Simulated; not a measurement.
A 96-atom cell of N on the Si site in 2H silicon carbide, charge −1, off equilibrium (a step of a relaxation). All values below come from PBE, PAW (plane waves to 420 eV). 2×2×2 shifted k-points, no spin polarisation. The relaxation began from the geometry relaxed at the charge before, with small random moves. Other starts of this defect can end lower.

```
96
Lattice="9.277 0.000 0.000 0.000 10.712 0.000 0.000 0.000 10.148" Properties=species:S:1:pos:R:3 pbc="T T T"
N      0.272     1.923     0.144
Si     0.015     3.576     2.480
Si     1.544     0.921     2.526
Si     1.619     4.463     0.030
C      0.120     1.855     1.678
C      0.005     3.559     4.427
C      1.542     0.909     4.422
C      1.614     4.480     1.929
Si    -0.001     1.786     5.062
Si    -0.020     3.528     7.644
Si     1.524     0.919     7.658
Si     1.548     4.462     5.090
C     -0.013     1.765     7.002
C      0.107     3.382     9.609
C      1.389     1.042     9.610
C      1.530     4.444     7.005
Si     0.001     7.133     0.012
Si    -0.002     8.928     2.537
Si     1.552     6.263     2.550
Si     1.482     9.909     0.008
C      0.004     7.141     1.911
C      0.008     8.928     4.442
C      1.553     6.248     4.461
C      1.572     9.811     1.919
Si     0.001     7.147     5.087
Si    -0.016     8.926     7.609
Si     1.538     6.249     7.620
Si     1.536     9.835     5.084
C      0.001     7.136     6.987
C     -0.040     8.891     9.519
C      1.539     6.232     9.527
C      1.536     9.850     7.007
Si     3.080     1.819     0.060
Si     3.108     3.585     2.558
Si     4.658     0.891     2.537
Si     4.652     4.466     0.007
C      3.135     1.791     1.889
C      3.094     3.575     4.461
C      4.633     0.898     4.446
C      4.651     4.478     1.915
Si     3.082     1.788     5.079
Si     3.100     3.575     7.619
Si     4.621     0.894     7.612
Si     4.646     4.466     5.080
C      3.060     1.783     6.995
C      3.147     3.603     9.531
C      4.586     0.885     9.511
C      4.645     4.468     6.988
Si     3.077     7.160     0.012
Si     3.091     8.940     2.538
Si     4.641     6.257     2.540
Si     4.618     9.815    -0.006
C      3.100     7.160     1.916
C      3.082     8.931     4.452
C      4.643     6.253     4.450
C      4.641     9.829     1.903
Si     3.092     7.152     5.083
Si     3.070     8.941     7.618
Si     4.632     6.255     7.619
Si     4.633     9.820     5.078
C      3.082     7.142     6.994
C      3.037     8.969     9.524
C      4.630     6.251     9.527
C      4.625     9.818     6.981
Si     6.148     1.782     0.017
Si     6.200     3.573     2.540
Si     7.775     0.878     2.423
Si     7.790     4.393     0.020
C      6.170     1.827     1.886
C      6.190     3.580     4.442
C      7.747     0.910     4.379
C      7.731     4.432     1.937
Si     6.190     1.793     5.052
Si     6.185     3.565     7.614
Si     7.692     0.848     7.593
Si     7.749     4.451     5.082
C      6.164     1.791     6.955
C      6.174     3.527     9.516
C      7.573     0.807     9.469
C      7.752     4.437     7.006
Si     6.194     7.109     0.004
Si     6.183     8.928     2.531
Si     7.737     6.248     2.549
Si     7.733     9.810    -0.030
C      6.190     7.137     1.907
C      6.181     8.932     4.438
C      7.732     6.243     4.449
C      7.716     9.836     1.913
Si     6.190     7.145     5.083
Si     6.181     8.915     7.609
Si     7.734     6.229     7.617
Si     7.729     9.830     5.052
C      6.185     7.128     6.990
C      6.164     8.884     9.511
C      7.750     6.188     9.525
C      7.719     9.813     6.947
```

Task: Which atoms (counted from 1) feel the largest forces, and how much energy is released by the end of this relaxation?

Result: 
```
atom     Fx     Fy     Fz  size (eV/Å)
----  -----  -----  -----  -----------
Si75  -0.11   0.72   2.09         2.22
Si65   1.09  -1.28  -1.29         2.12
Si84  -1.05   1.26  -0.15         1.65
Si33  -0.34  -0.42  -1.55         1.64
N1     0.84   1.15  -0.53         1.52
C37   -0.47   0.17   1.42         1.51
```
Relaxation lowers the energy by 0.93 eV.
